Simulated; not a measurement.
Li2O2 (P6₃/mmc, No. 194), treated with PBE-D3(BJ) (plane waves, PAW).

Run with plane-wave cutoff 520 eV, scalar-relativistic PAW data made under PBE.

Computed at the level's own relaxed cell.

Question: Estimate the lattice constant a and lattice parameter c that the calculation returns.

Answer: 
- lattice constant a: 3.107 Å
- lattice parameter c: 7.535 Å

Note: the relaxation could not lower the start's symmetry, so the cell can be a saddle point above a distorted one.

Static lattice: no zero-point or thermal effects.

The program is a quantum-chemistry and plane-wave code.
